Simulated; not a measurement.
System: cubic perovskite SrHfO3 (cubic high-temperature phase). Method: B3LYP (VWN-RPA form) (plane waves, PAW).

Settings: plane-wave cutoff 460 eV, 6×6×6 k mesh, Fermi–Dirac smearing 0.01 eV, scalar-relativistic PAW data made under PBE.

Cell (measured lattice):

```cif
data_HfO3Sr
_chemical_formula_sum 'O3 Sr1 Hf1'
_space_group_name_H-M_alt 'P 1'
_space_group_IT_number 1
_cell_length_a 4.11380
_cell_length_b 4.11380
_cell_length_c 4.11380
_cell_angle_alpha 90.000
_cell_angle_beta 90.000
_cell_angle_gamma 90.000
loop_
_space_group_symop_operation_xyz
  'x, y, z'
loop_
_atom_site_label
_atom_site_type_symbol
_atom_site_fract_x
_atom_site_fract_y
_atom_site_fract_z
_atom_site_occupancy
O1 O 0.50000 0.00000 0.00000 1
O2 O 0.00000 0.50000 0.00000 1
O3 O 0.00000 0.00000 0.50000 1
Sr1 Sr 0.50000 0.50000 0.50000 1
Hf1 Hf 0.00000 0.00000 0.00000 1
```

### Question
Give the computed band gap and smallest direct gap on the k points sampled.

### Answer

band gap: 5.72 eV (on the SCF k mesh)
smallest direct gap on the k points sampled: 5.98 eV

Note: held by symmetry at 0 K, a high-temperature phase can be a saddle point; cell and atoms aren't relaxed at this level (pressure 4.6 GPa).

Spin–orbit coupling is not included.

Static lattice: no zero-point or thermal effects.
